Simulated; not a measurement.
**YN: energy against volume**

YN (rock salt, Fm-3m, 14.667 Å³/atom and stress up to 0.01 GPa in the relaxed cell, cube axes along x, y and z) under an equal strain ε along all three axes. r2SCAN in a plane-wave DFT program (PAW, default set), 500 eV, 12×12×12 Γ-centred mesh, Fermi-Dirac smearing 0.05 eV; ions are relaxed, or left where forces stay under 0.02 eV/Å, within the symmetry of each cell.

Here V stands for volume and E for E less E0.

| volume (Å³/atom) | E less E0 (meV/atom) | pressure (GPa) |
|---|---|---|
| 13.3864 | ? | ? |
| 13.8046 | 29.79 | 11.66 |
| 14.0170 | 16.48 | 8.45 |
| 14.2316 | 7.21 | 5.44 |
| 14.4483 | 1.77 | 2.63 |
| 14.6672 | 0.00 | 0.00 |
| 14.8883 | 1.72 | -2.46 |
| 15.1116 | 6.76 | -4.76 |
| 15.3372 | 14.98 | -6.90 |
| 15.5649 | 26.23 | -8.90 |

Taking the third-order Birch-Murnaghan form, a cubic in V^(-2/3) for E over the 9 complete rows: With u = V^(-2/3) - 0.167, the rows have u = 0.006774, 0.005014, 0.003280, 0.001573, -0.000108, -0.001765, -0.003396, -0.005005, -0.006588. Least squares gives E = 0.006 + 136.24·u + 626834·u² + 306242·u³. Residuals (row less fit): 0.002, -0.006, 0.003, -0.002, 0.001, 0.003, 0.000, -0.008, 0.003; standard error 0.005 (degrees of freedom: 5). Its minimum lies at u = -0.000109, so V0 = (0.166891)^(-3/2) = 14.67. There d²E/du² = 1253000 and d³E/du³ = 1837000, so B0 = (4/9) × 14.67^(-7/3) × 1253000 × 0.160218 = 169 GPa (the last factor turns the table's units into GPa), and B0' = 4 + (2/3) × 0.166891 × (1837000)/1253000 = 4.2. B0' rests on the cubic coefficient alone and has a standard error well under 0.1 from these residuals.

Q: Estimate the missing E (V = 13.3864); what did the run itself give?

A: u = 0.010374, so E = 0.006 + 136.24 × 0.010374 + 626834 × 0.010374² + 306242 × 0.010374³ = 69.221 meV/atom. The calculation gives 69.24 meV/atom, 0.019 meV/atom above the prediction (0.0 % of the range of E in the table). The row lies outside the fitted rows, so this is an extrapolation. The scatter of the fitted rows lies at the last printed digit.

Other structures, which can take over under pressure, weren't tried. The same form fitted to the pressure column gives B0' = 4.2; series where the two differ by over 0.4 aren't shown. Rows are the converged runs of the series near zero and its far end, less any whose ions stayed unrelaxed beside relaxed ones; series whose fitted rows scatter by over a few per cent of the range, as at a crossing or softening among them, aren't shown in this form.
